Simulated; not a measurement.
SrO: uniaxial strain ε_zz = +3.00 %

Take SrO in the rock salt structure (space group Fm-3m, No. 225; a = 5.122 Å) as the base. Axes: x, y, z lie along the cube axes.

One thing is altered: the cell is stretched by 3.00 % along z with no lateral relaxation, atoms relaxed at fixed cell.

All numbers come from plane-wave PAW DFT at the PBEsol level (unnamed code 420 eV), no spin-orbit coupling. k-mesh 11×11×11 (Γ-centred); smearing 0.05 eV (Fermi–Dirac).

* **Volume per atom**: 17.31 Å³ (base 16.80 Å³)
* **Space group**: I4/mmm (No. 139) (base Fm-3m (No. 225))
* **Shortest interatomic distance**: 4.840 bohr (base 4.840 bohr)
* **Energy relative to the base (free energy F)**: +7.6 meV/atom
* **Pressure (mean of the normal stresses, compression positive)**: -2.43 GPa (base 0.00 GPa)
* **Band gap**: 3.15 eV (base 3.20 eV)
* **Gap character**: indirect, Γ → X
* **Smallest direct gap**: 3.23 eV (base 3.26 eV)
* **Electron mass**: 1.2 mₑ along x, 0.39 mₑ along y, 0.41 mₑ along z (at X) (base 1.2 mₑ along k, 0.39 mₑ across (at X))
* **Valence-band top at Γ (three highest levels, from the VBM)**: 0.00, 0.00, -0.09 eV (base 0.00, 0.00, 0.00 eV)
* **Valley order (the lowest conduction-band minima on the path, energy above the VBM, named in the base's zone)**: X along [100] 3.15 eV; X along [001] 3.25 eV; Γ 3.67 eV (base X along ⟨100⟩ 3.20 eV; Γ 3.93 eV)
* **Stress (xx, yy, zz, yz, xz, xy; compression positive)**: (-1.37, -1.37, -4.54, 0.00, 0.00, 0.00) GPa

Masses are band curvatures over ±0.01 Å⁻¹ around the edge. Along k means along the line from Γ to the band edge. No phonon test of stability was made. Labels are those of the standard path for the cell's own space group.
